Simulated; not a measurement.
## (GaAs)2/(AlAs)8 wurtzite (10-10) superlattice on GaAs (GaAs and AlAs held in this type, which need not be the stable form)

A (10-10) superlattice of 2 layers of GaAs and 8 of AlAs (both in the wurtzite type), in-plane lattice that of GaAs; the cell holds Ga4As20Al16 (GaAs and AlAs held in this type, which need not be the stable form).

Computed with PBE (plane waves to 420 eV, PAW). No spin–orbit coupling; PBE gaps are too small against experiment. Its k-point mesh 8×5×1, Fermi–Dirac width 0.01 eV.

The period is 34.96 Å. The in-plane lattice vector is 4.050 Å and the strain of bulk AlAs held on this lattice, in plane and along the normal is +0.20 and +0.47 %, then -0.18 %. The PBE gap of the superlattice over the mesh and listed points off it comes out as 1.14 eV.

```
CELL_PARAMETERS angstrom
      4.05029     0.00000     0.00000
      0.00000     6.67414     0.00000
      0.00000     0.00000    34.96424
ATOMIC_POSITIONS crystal
  Ga 0.00000 0.00236 0.00006
  As 0.00000 0.37671 0.99998
  Ga 0.50000 0.50216 0.03354
  As 0.50000 0.87657 0.03349
  Ga 0.50000 0.00216 0.10032
  As 0.50000 0.37657 0.10036
  Ga 0.00000 0.50236 0.13380
  As 0.00000 0.87671 0.13388
  Al 0.00000 0.00149 0.20061
  As 0.00000 0.37503 0.20075
  Al 0.50000 0.50115 0.23386
  As 0.50000 0.87476 0.23370
  Al 0.50000 0.00053 0.30044
  As 0.50000 0.37445 0.30057
  Al 0.00000 0.50049 0.33381
  As 0.00000 0.87442 0.33366
  Al 0.00000 0.00050 0.40036
  As 0.00000 0.37442 0.40051
  Al 0.50000 0.50051 0.43373
  As 0.50000 0.87443 0.43358
  Al 0.50000 0.00054 0.50028
  As 0.50000 0.37446 0.50043
  Al 0.00000 0.50054 0.53366
  As 0.00000 0.87447 0.53350
  Al 0.00000 0.00054 0.60020
  As 0.00000 0.37447 0.60036
  Al 0.50000 0.50054 0.63358
  As 0.50000 0.87446 0.63342
  Al 0.50000 0.00051 0.70013
  As 0.50000 0.37443 0.70028
  Al 0.00000 0.50050 0.73350
  As 0.00000 0.87442 0.73335
  Al 0.00000 0.00049 0.80005
  As 0.00000 0.37442 0.80020
  Al 0.50000 0.50053 0.83342
  As 0.50000 0.87445 0.83329
  Al 0.50000 0.00115 0.89999
  As 0.50000 0.37476 0.90016
  Al 0.00000 0.50149 0.93325
  As 0.00000 0.87503 0.93311
```
